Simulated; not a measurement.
A calculation on cubic perovskite CsCdF3 returned lattice constant a 4.554 Å, cohesive energy 3.43 eV/atom.

### Question
Which level of theory produced these numbers?
(A) LDA
(B) HSE06
(C) PBE0
(D) PBE

### Answer
D, PBE

The others give: HSE06 4.507 Å, 3.34 eV/atom; LDA 4.380 Å, 4.14 eV/atom; PBE0 4.503 Å, 3.35 eV/atom.

Unless a cell is named, each level is at its own relaxed cell (HSE06 18.30, LDA 16.81, PBE 18.89, PBE0 18.26 Å³/atom).

Caveats: the relaxation could not lower the start's symmetry, so the cell can be a saddle point above a distorted one (HSE06, LDA, PBE0, PBE). The program's density-functional and Hartree–Fock values are scalar-relativistic unless marked +SOC, with PAW data made under PBE.
